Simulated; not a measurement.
Formation energy of the bound charge states of Sb on the N site in metastable zinc-blende GaN (start: the N site; 64-site cell, 2×2×2 shifted sampling) against the Fermi level, Ga-rich (Δμ(N) = -0.87 eV, Δμ(Sb) = -0.32 eV, bounded by zinc-blende GaSb; only phases computed here count, gases as isolated molecules at 0 K). Level of theory: PBE, PAW (plane waves to 420 eV).

Details: 64-site cell; 2×2×2 shifted k-points; host gap 1.54 eV; charged states image-corrected; no spin–orbit coupling; finite-size errors of tenths of an eV.

Left out: charge −1 (carrier in host band states). Charges of +2 and above weren't computed and could lie lowest near the valence band.

```tsv
E_F − E_VBM (eV)	q = +1	q = 0
0.00	4.83	5.35
0.19	5.02	5.35
0.39	5.21	5.35
0.58	5.41	5.35
0.77	5.60	5.35
0.96	5.79	5.35
1.16	5.98	5.35
1.35	6.18	5.35
1.54	6.37	5.35
```

Crossings of the lowest lines among these charges: (+1/0) at 0.52 eV.
